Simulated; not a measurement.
Fe2CoO4, response to strain

Take Fe$_{2}$CoO$_{4}$ as a hypothetical normal spinel, with all Co on tetrahedral and all Fe on octahedral sites (space group Fd-3m, No. 227; a = 8.1401 Å; ferrimagnetic), as the base. Real cobalt ferrite is mostly inverse, with Co largely on octahedral sites. Axes: x, y, z lie along the cube axes.

Strains are applied to the cell and any free atomic positions relax; under biaxial strain the out-of-plane vector relaxes too.

All numbers come from PBEsol, PAW, 420 eV (scalar-relativistic without spin-orbit coupling).

Notes on the quantities. energy relative to the base: free energy F; pressure: mean of the normal stresses, compression positive.

```tsv
case	volume per atom	energy relative to the base	pressure	largest site moment	space group
base	9.63 Å³	0 meV/atom	0.0 GPa	2.74 μB	Fd-3m (No. 227)
biaxial strain +3.83 %, plane normal [001], relaxed out of plane	9.87 Å³	+13 meV/atom	(withheld)	2.83 μB	I4_1/amd (No. 141)
isotropic strain +0.37 %	9.74 Å³	+0.5 meV/atom	-1.4 GPa	2.83 μB	Fd-3m (No. 227)
uniaxial strain ε_yy = −3.18 %	9.33 Å³	(withheld)	(withheld)	2.46 μB	I4_1/amd (No. 141)
```

Question: Fill in the withheld entries from the trend.

Answer: 
- biaxial strain +3.83 %, plane normal [001], relaxed out of plane, pressure: -3.8 GPa
- uniaxial strain ε_yy = −3.18 %, energy relative to the base: +5.4 meV/atom
- uniaxial strain ε_yy = −3.18 %, pressure: 4.5 GPa

Without a gap, meshes like the base's 8×8×8 leave anisotropic stresses uncertain by several tenths of a GPa, and small strain energies with them. Whether these cells are dynamically stable was not tested. Starting moments died away, wholly or in part, for the base; another magnetic solution may exist. No Hubbard U is applied and the magnetic state is the run's own (Fe2CoO4 ferrimagnetic). The cells come out metallic with reduced Fe moments, whereas real cobalt ferrite is an insulator with high-spin Fe, so the lattice constant and the response to strain can be off too.
